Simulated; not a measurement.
A self-consistent single point of Ga2MgO4 (Fd-3m, 14 atoms in the cell) with the unnamed code.

Method of the run: PBE, PAW files (plane waves; the unnamed code).

The change in words: lattice scaled by 0.985; basis.ecutwfc: 420 eV → 250 eV. Reference geometry:
```
Mg(GaO2)2
1.0
    0.00000     4.17649     4.17649
    4.17649     0.00000     4.17649
    4.17649     4.17649     0.00000
Ga Mg O
4 2 8
Direct
  0.12500   0.12500   0.12500
  0.62500   0.12500   0.12500
  0.12500   0.62500   0.12500
  0.12500   0.12500   0.62500
  0.75000   0.75000   0.75000
  0.50000   0.50000   0.50000
  0.36260   0.36260   0.36260
  0.91220   0.36260   0.36260
  0.36260   0.91220   0.36260
  0.36260   0.36260   0.91220
  0.88740   0.88740   0.88740
  0.33780   0.88740   0.88740
  0.88740   0.33780   0.88740
  0.88740   0.88740   0.33780
```

Reference input (self-consistent single point, DFT, PBE, plane waves, PAW files): basis.ecutwfc = 420 eV; kpoints.mp_grid.grid = 4 4 4; hamiltonian.xc = pbe; hamiltonian.pseudopotentials = {kind: paw} (the program's default PAW files); scf.occupations.method = fermi_dirac; scf.occupations.width = 0.1 eV. This run's input differs from it in these lines:

Unnamed-code input:
```diff
@@ -2,22 +2,22 @@
   lattice:
-    - [0.000000, 4.176490, 4.176490]
-    - [4.176490, 0.000000, 4.176490]
-    - [4.176490, 4.176490, 0.000000]
+    - [0.000000, 4.113843, 4.113843]
+    - [4.113843, 0.000000, 4.113843]
+    - [4.113843, 4.113843, 0.000000]
   atoms:
-    - { symbol: Ga, position_ang: [1.044123, 1.044123, 1.044123] }
-    - { symbol: Ga, position_ang: [1.044123, 3.132368, 3.132368] }
-    - { symbol: Ga, position_ang: [3.132368, 1.044123, 3.132367] }
-    - { symbol: Ga, position_ang: [3.132367, 3.132367, 1.044123] }
-    - { symbol: Mg, position_ang: [6.264735, 6.264735, 6.264735] }
-    - { symbol: Mg, position_ang: [4.176490, 4.176490, 4.176490] }
-    - { symbol: O, position_ang: [3.028791, 3.028791, 3.028791] }
-    - { symbol: O, position_ang: [3.028791, 5.324189, 5.324189] }
-    - { symbol: O, position_ang: [5.324189, 3.028791, 5.324189] }
-    - { symbol: O, position_ang: [5.324189, 5.324189, 3.028791] }
-    - { symbol: O, position_ang: [7.412434, 7.412434, 7.412434] }
-    - { symbol: O, position_ang: [7.412434, 5.117036, 5.117036] }
-    - { symbol: O, position_ang: [5.117036, 7.412434, 5.117036] }
-    - { symbol: O, position_ang: [5.117036, 5.117036, 7.412434] }
+    - { symbol: Ga, position_ang: [1.028461, 1.028461, 1.028461] }
+    - { symbol: Ga, position_ang: [1.028461, 3.085382, 3.085382] }
+    - { symbol: Ga, position_ang: [3.085382, 1.028461, 3.085382] }
+    - { symbol: Ga, position_ang: [3.085382, 3.085382, 1.028461] }
+    - { symbol: Mg, position_ang: [6.170765, 6.170765, 6.170765] }
+    - { symbol: Mg, position_ang: [4.113843, 4.113843, 4.113843] }
+    - { symbol: O, position_ang: [2.983359, 2.983359, 2.983359] }
+    - { symbol: O, position_ang: [2.983359, 5.244327, 5.244327] }
+    - { symbol: O, position_ang: [5.244327, 2.983359, 5.244327] }
+    - { symbol: O, position_ang: [5.244327, 5.244327, 2.983359] }
+    - { symbol: O, position_ang: [7.301249, 7.301249, 7.301249] }
+    - { symbol: O, position_ang: [7.301249, 5.040280, 5.040280] }
+    - { symbol: O, position_ang: [5.040280, 7.301249, 5.040280] }
+    - { symbol: O, position_ang: [5.040280, 5.040280, 7.301249] }
 basis:
-  ecutwfc: 420.0 eV
+  ecutwfc: 250.0 eV
 kpoints:
```

Output (repeated stretches shortened):

```
SCF iter   1: F=—  HF=-23515.771555 eV  |F-HF|=—  |Δ(HF+E_count)|=         —  Δρ=1.19e-1  dr2=8.45e0  ethr=3.10e-3  ⟨swp⟩=5.6  Hψ=2389  notcnv=0  defer=5
all-band conjugate gradients solve this SCF's bands
preconditioner: auto → Resta (q_TF=auto, 2.661 Å⁻¹)
SCF iter   2: F=—  HF=-23514.033427 eV  |F-HF|=—  |Δ(HF+E_count)|=    1.74e0  Δρ=6.57e-2  dr2=2.85e0  ethr=3.10e-3  ⟨swp⟩=2.0  Hψ=749  notcnv=0  defer=51
   [... lines left out ...]
SCF iter   6: F=—  HF=-23513.075036 eV  |F-HF|=—  |Δ(HF+E_count)|=   3.35e-5  Δρ=2.62e-4  dr2=8.32e-5  ethr=1.37e-6  ⟨swp⟩=2.0  Hψ=909  notcnv=0  defer=51
SCF iter   7: F=—  HF=-23513.076231 eV  |F-HF|=—  |Δ(HF+E_count)|=   1.19e-3  Δρ=5.87e-5  dr2=4.63e-6  ethr=6.94e-8  ⟨swp⟩=2.0  Hψ=1056  notcnv=0  defer=51
SCF iter   8: F=—  HF=-23513.076238 eV  |F-HF|=—  |Δ(HF+E_count)|=   7.61e-6  Δρ=2.74e-5  dr2=6.85e-7  ethr=3.86e-9  ⟨swp⟩=2.0  Hψ=1017  notcnv=0  defer=51
SCF iter   9: F=-23513.076238 eV  HF=-23513.076238 eV  |F-HF|=6.26e-8  |Δ(HF+E_count)|=   8.03e-8  Δρ=6.56e-6  dr2=5.97e-8  ethr=8.33e-11  ⟨swp⟩=8.6  Hψ=2631  notcnv=0
SCF 1 converged in 9 iterations: F = -23513.076238 eV  dr2 = 5.97e-8
Free energy (F): -23513.076238 eV
Internal energy: -23513.076238 eV  (E = F + TS)
E sigma→0 (E₀):  -23513.076238 eV
Fermi energy:    10.201575 eV
--- Forces (eV/Å), atoms counted from 1 ---
  atom   1  Ga     0.00000000     0.00000000     0.00000000
  atom   2  Ga     0.00000000    -0.00000000     0.00000000
  atom   3  Ga    -0.00000000    -0.00000000     0.00000000
  atom   4  Ga    -0.00000000     0.00000000    -0.00000000
  atom   5  Mg     0.00000000    -0.00000000     0.00000000
  atom   6  Mg     0.00000000    -0.00000000    -0.00000000
  atom   7  O      0.73115186     0.73115186     0.73115186
  atom   8  O      0.73115186    -0.73115186    -0.73115186
  atom   9  O     -0.73115186     0.73115186    -0.73115186
   [... lines left out ...]
  atom  14  O      0.73115186     0.73115186    -0.73115186
--- Stress (GPa, compression-positive) ---
       16.819437      -0.000000      -0.000000
       -0.000000      16.819437      -0.000000
       -0.000000      -0.000000      16.819437
  P = ⅓ Tr σ = 16.8194 GPa (168.194 kbar)
  The stress holds the Pulay correction. Without it, at fixed plane waves, as pw.x and ABINIT print it: P = -77.4364 GPa
```

The run converged in 9 iterations. Against the reference run the free energy rises by 1.12 eV/atom, the pressure goes from 7.48 to 16.82 GPa, the largest force goes from 0.726 to 1.266 eV/Å and the gap on the mesh goes from 3.411 to 3.620 eV.

The starting cell was generated: these elements placed on a structure prototype, without a prior relaxation; it need not be a known phase or ordering of this composition. Its lattice was rescaled by a random factor within 2.5 % of one. For this run, on top of that: lattice scaled by 0.985. The largest force in this run exceeds 1 eV/Å, at a cutoff too low for converged forces. The unnamed code's pressure includes its estimate of the finite-basis (Pulay) stress. Without the estimate this run gives -77.44 GPa. The cutoff lies below the one recommended for these files, and nearly all of the rise in free energy comes from this smaller basis, not from the compression.
